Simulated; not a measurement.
Consider GaN in the zinc blende structure (space group F-43m, No. 216; a = 4.549 Å). Axes: x, y, z lie along the cube axes.

The values are results of PBE, no SOC, not measurements.

Base values:

The gap character is direct at Γ and the pressure is 0.00 GPa.

One thing is altered: biaxial strain +2.08 %, plane normal [111], relaxed out of plane (Cartesian); in-plane vectors clamped, the third vector and the atoms free.

Question: Estimate the effect on the gap character.

Answer: The gap character is still direct at Γ.

Question: What happens to the pressure?

Answer: The pressure (mean of the normal stresses, compression positive) goes from zero to -5.22 GPa.

Whether these cells are dynamically stable was not tested. This is not the structure that GaN has at room temperature and ambient pressure. Labels are those of the standard path for the cell's own space group.
